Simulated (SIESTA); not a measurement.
Worked example: self-consistent single point of YSi2Rh3 (P6mm, 6 atoms in the cell) in SIESTA.

Method: GGA PBEsol, numerical atomic orbitals TZDP, PseudoDojo PBEsol standard norm-conserving potentials (rewritten from UPF to PSML) (SIESTA).

```
YSi2Rh3
1.0
    5.45552     0.00000     0.00000
   -2.72776     4.72462     0.00000
    0.00000     0.00000     3.59293
Y Si Rh
1 2 3
Cartesian
  0.00000   0.00000   0.05000
  2.72776   1.57487   0.00000
  0.00000   3.14975   0.00000
 -1.36388   2.36231   1.79646
  2.72776   0.00000   1.79646
  1.36388   2.36231   1.79646
```

Reference input (self-consistent single point, DFT, GGA PBEsol, numerical atomic orbitals TZP, PseudoDojo PBEsol standard norm-conserving potentials (rewritten from UPF to PSML)): XC.functional = GGA; XC.authors = PBEsol; potentials = PseudoDojo PBEsol standard; PAO.BasisSize = TZP; PAO.EnergyShift = 0.01 Ry; MeshCutoff = 400 Ry; kgrid.MonkhorstPack = 3 3 3; OccupationFunction = FD; ElectronicTemperature = 100 meV; MaxSCFIterations = 150; SCF.Mixer.Method = Pulay; SCF.Mixer.Weight = 0.1. This run's input differs from it in these lines:

```diff
@@ -29,3 +29,3 @@
 XC.authors                   PBEsol
-PAO.BasisSize                TZP
+PAO.BasisSize                TZDP
 PAO.EnergyShift              0.01 Ry
```

Output (repeated stretches shortened):

```
reinit: Reading from file input.fdf

reinit: System Name: YSi2Rh3
reinit: System Label: siesta

POLgen: Polarization orbital for state 3p
Split-norm parameter is too small, (degenerate 2nd zeta):   0.150000

Stopping Program from Node:    0
Stopping Program from Node:    0
```

The program stopped while building the basis, before any SCF iteration. TZDP asks for a second polarization orbital, and for the 3p state of Si the split-norm of 0.15 was too small to make one distinct from the first. The reference input with TZP, which needs only one, converged.

The starting cell comes from a database of computed structures (which also holds hypothetical and non-ambient phases and stackings), without a prior relaxation at this level. Its lattice was rescaled by up to half a per cent. One atom was moved a little off its site on purpose.
